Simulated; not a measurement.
Defect: interstitial O in zinc-blende AlSb, neutral cell. These are PBE, PAW (plane waves to 420 eV) values and carry that method's errors.

Settings: 64 host sites, the relaxed PBE lattice, one k-point at (0.250, 0.250, 0.250), smearing 0.01 eV, spin-restricted, no image-charge correction. Static, classical nuclei. Spin-orbit coupling is left out. The charge state is imposed; whether it is stable for some Fermi level was not computed. Sites that were not tried may lie lower.

Barriers: single points on a 2×2×2 k-point mesh shifted by half a step at the bands' geometries (they differ from the bands' own by up to 0.17 eV, and are uncertain by about as much).

The step: a concerted move, in which O travels most; the atom moves 1.54 Å along (0.00, -0.17, 0.17) of the unit cell; the moving atom starts with neighbours Al at 1.71; Sb at 1.97 Å and ends with Al at 1.71; Sb at 1.97 Å.

Question: What is the computed migration barrier of this step (PBE, PAW)?

Answer: 1.12 eV, the same both ways. At the saddle the moving atom has neighbours Al at 1.72 Å. The program found a first-order saddle point.
